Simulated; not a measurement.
Step by step: formation energy of ScAu (CsCl type, Pm-3m) from the elements

Subject: the formation energy of ScAu (CsCl type, Pm-3m) from the elements. Reaction: Sc (hcp) + Au (fcc) → ScAu (CsCl type). Negative: the products are lower in energy. The value is per atom of the solid.

ScAu (CsCl type, Pm-3m), 2 atoms in the cell. Conventional cell: a = b = c = 3.406 Å, α = β = γ = 90.00°.

Method: PAW, neutral cells at 0 K with nuclei at rest, on structures from PBE. The program runs with its PAW set soft_1. Other levels take these structures. The lattices are those relaxed with PBE, so at other levels the solids can be strained, which adds to the spread. A dispersion term (D3(BJ), or D4 for r2SCAN) was computed beside these levels and is taken off wherever the name lacks it. Space groups of crystals are read within 0.01 Å. Spin-orbit coupling is left out.

Total energies of the cells in eV, at zero smearing width. They compare only within one column; the weights balance every element.

| cell | atoms | weight | PBE | PBE+D3(BJ) |
|---|---|---|---|---|
| ScAu (CsCl type) | 2 | +2 | -15288.65519 | -15289.70431 |
| Sc (hcp) | 2 | −1 | -4271.62448 | -4272.39864 |
| Au (fcc) | 1 | −2 | -13151.21181 | -13151.84180 |

PBE: 2 × (-15288.65519) − (-4271.62448) − 2 × (-13151.21181) = -3.262 eV; dividing by 4 atoms gives -0.82 eV/atom.

PBE+D3(BJ): 2 × (-15289.70431) − (-4272.39864) − 2 × (-13151.84180) = -3.326 eV; dividing by 4 atoms gives -0.83 eV/atom.

What follows from the PBE value: A formula unit of ScAu has 2 atoms, so it forms with -0.8156 × 2 = -1.631 eV, or -157.4 kJ/mol at 96.485 kJ/mol per eV.
